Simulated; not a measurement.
Starting structure for S on the 1x1 (110) surface of bcc Mo, one in a 3x3 cell, started at the site 'hollow Mo-Mo-Mo'.

```
CELL_PARAMETERS angstrom
      8.21205     0.00000     0.00000
     -2.73735     7.74239     0.00000
      0.00000     0.00000    26.00000
ATOMIC_POSITIONS crystal
  Mo 0.16667 0.16667 0.37429
  Mo 0.16667 0.50000 0.37429
  Mo 0.16667 0.83333 0.37429
  Mo 0.50000 0.16667 0.37429
  Mo 0.50000 0.50000 0.37429
  Mo 0.50000 0.83333 0.37429
  Mo 0.83333 0.16667 0.37429
  Mo 0.83333 0.50000 0.37429
  Mo 0.83333 0.83333 0.37429
  Mo 0.00000 0.00000 0.45665
  Mo 0.00000 0.33333 0.45665
  Mo 0.00000 0.66667 0.45665
  Mo 0.33333 0.00000 0.45665
  Mo 0.33333 0.33333 0.45665
  Mo 0.33333 0.66667 0.45665
  Mo 0.66667 0.00000 0.45665
  Mo 0.66667 0.33333 0.45665
  Mo 0.66667 0.66667 0.45665
  Mo 0.16667 0.16667 0.54335
  Mo 0.16667 0.50000 0.54335
  Mo 0.16667 0.83333 0.54335
  Mo 0.50000 0.16667 0.54335
  Mo 0.50000 0.50000 0.54335
  Mo 0.50000 0.83333 0.54335
  Mo 0.83333 0.16667 0.54335
  Mo 0.83333 0.50000 0.54335
  Mo 0.83333 0.83333 0.54335
  Mo 0.00000 0.00000 0.62571
  Mo 0.00000 0.33333 0.62571
  Mo 0.00000 0.66667 0.62571
  Mo 0.33333 0.00000 0.62571
  Mo 0.33333 0.33333 0.62571
  Mo 0.33333 0.66667 0.62571
  Mo 0.66667 0.00000 0.62571
  Mo 0.66667 0.33333 0.62571
  Mo 0.66667 0.66667 0.62571
  S  0.12500 0.20833 0.70494
```

Method: PBE (plane waves to 420 eV, PAW).

Model: 37-atom slab, 6.5 Å thick at the start under the adsorbate (thin: gaps and levels are the slab's own), 4x4x1 mesh, Fermi-Dirac 0.1 eV, dipole correction, 18 atoms held, the rest relaxed; symmetry of the start imposed; no spin, no spin-orbit, no U, no dispersion correction. Held atoms (counted from 1): 1, 2, 3, 4, 5, 6, 7, 8, 9, 10, 11, 12, 13, 14, 15, 16, 17, 18.

**Question.** Which atoms move most when this structure relaxes, how far, and what energy is gained?

**Answer.** the energy falls by 0.58 eV. At the end it is bonded to 4 Mo. In PBE it is, or lies within 0.03 eV of, the lowest of the starts that converged. Moves over a fifth of the largest (Å, atoms counted from 1):

| atom | Δx | Δy | Δz |
|---|---|---|---|
| S37 | 0.44 | -0.31 | -0.34 |

Path of the relaxation:

```json
[
 {"step": "1", "E − E_final (eV)": "0.585", "largest force component (eV/Å)": "2.632"},
 {"step": "2", "E − E_final (eV)": "0.083", "largest force component (eV/Å)": "0.647"},
 {"step": "3", "E − E_final (eV)": "0.049", "largest force component (eV/Å)": "0.202"},
 {"step": "4", "E − E_final (eV)": "0.021", "largest force component (eV/Å)": "0.259"},
 {"step": "5", "E − E_final (eV)": "0.010", "largest force component (eV/Å)": "0.099"},
 {"step": "6", "E − E_final (eV)": "0.001", "largest force component (eV/Å)": "0.030"},
 {"step": "7", "E − E_final (eV)": "0.000", "largest force component (eV/Å)": "0.014"}
]
```
